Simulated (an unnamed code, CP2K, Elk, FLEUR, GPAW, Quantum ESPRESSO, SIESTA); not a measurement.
HgSe (F-43m, 2 atoms in the cell) computed with different codes at matched settings

Self-consistent single point, at a second geometry (lattice scaled by 0.98). First geometry:

```
CELL_PARAMETERS angstrom
      0.00000     2.99106     2.99106
      2.99106     0.00000     2.99106
      2.99106     2.99106     0.00000
ATOMIC_POSITIONS crystal
  Hg 0.00000 0.00000 0.00000
  Se 0.25000 0.25000 0.25000
```

Shared settings, as the unnamed code writes them: kpoints.mp_grid.grid = 8 8 8; scf.occupations.method = fermi_dirac; scf.occupations.width = 0.02 eV. Potentials and cutoffs stand in the table.

| code | model | ΔF from the first geometry (meV/atom) | pressure (GPa) | cutoff |
|---|---|---|---|---|
| Elk | PBE, all-electron FP-LAPW, Elk's shipped species files, LAPW+lo basis | 107.6 | – | rgkmax 8 |
| FLEUR | PBE, all-electron FLAPW (FLEUR), scalar-relativistic valence | 110.7 | – | Kmax 3.4 1/bohr |
| unnamed code | PBE, default PAW files | 106.2 | 13.71 | default |
| CP2K | PBE, GPW, DZVP-MOLOPT-SR-GTH basis, GTH-PBE potentials (GTH_POTENTIALS) | 116.2 | 14.90 | grid 500 Ry |
| Quantum ESPRESSO | PBE, GBRV 1.5 ultrasoft (PBE) pseudopotentials | 109.0 | 14.06 | 40 Ry |
| SIESTA | GGA PBE, numerical atomic orbitals DZP, PseudoDojo PBE standard norm-conserving potentials (rewritten from UPF to PSML) | 126.0 | 16.25 | grid 400 Ry |
| GPAW | PBE, GPAW PAW datasets PBE (gpaw-data 1.0.1) | 111.5 | 14.38 | 600 eV |

A dash marks a value that a program does not give, or that is left out as unsure.

No clean gap comes from Elk, the unnamed code, CP2K, Quantum ESPRESSO, SIESTA and GPAW: levels at the Fermi energy touch, overlap or are partly filled at this smearing.

On the unnamed code's run: spin-orbit coupling is off.

The spread over the programs that give each value: ΔF from the first geometry within 19.8 meV/atom; pressure within 2.54 GPa.

CP2K and SIESTA use small atom-centred bases, whose incompleteness enters pressures, forces and empty levels differently from a plane-wave cutoff. Elk and FLEUR treat all electrons, but the usual bases taken here (sphere radii, linearisation, local orbitals, empty states) were not tested for convergence, so the values are no reference for the others. The unnamed code's pressure is given at a fixed set of plane waves, as the other plane-wave codes print theirs; with its correction for the finite basis it is 13.74 GPa. In the pressure, SIESTA (by 2.20) lies more than 1 GPa from the median of the plane-wave programs.

The starting cell has typed, rounded lattice constants, without a prior relaxation at this level. Its lattice was rescaled by a random factor within 2.5 % of one. For this run, on top of that: lattice scaled by 0.98.

Left out of this page: ABINIT (with a known weakness of the program).

Keys are those of the unnamed code.
